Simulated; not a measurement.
# Be: response to strain

The parent structure is Be in the hcp (Mg type) structure (space group P6_3/mmc, No. 194; a = 2.263 Å, c = 3.566 Å; relaxed with 0.1 eV smearing). Axes: x lies along a and z along c of the hexagonal cell.

Strains are applied to the cell and any free atomic positions relax.

Calculations: DFT with PBE, PAW potentials and a 420 eV plane-wave cutoff, no spin-orbit coupling.

Candidates:
(a) uniaxial strain ε_xx = +1.00 %
(b) uniaxial strain ε_xx = +2.00 %
(c) uniaxial strain ε_xx = −1.50 %
(d) uniaxial strain ε_xx = +3.00 %
(e) uniaxial strain ε_xx = −3.00 %

Notes on the quantities. energy relative to the base: free energy F.

Problem. Order them by energy relative to the base, highest first.

Solution. (e) uniaxial strain ε_xx = −3.00 % (+7.7 meV/atom), (d) uniaxial strain ε_xx = +3.00 % (+6.3 meV/atom), (b) uniaxial strain ε_xx = +2.00 % (+2.9 meV/atom), (c) uniaxial strain ε_xx = −1.50 % (+1.9 meV/atom), (a) uniaxial strain ε_xx = +1.00 % (+0.8 meV/atom)

No phonon test of stability was made.
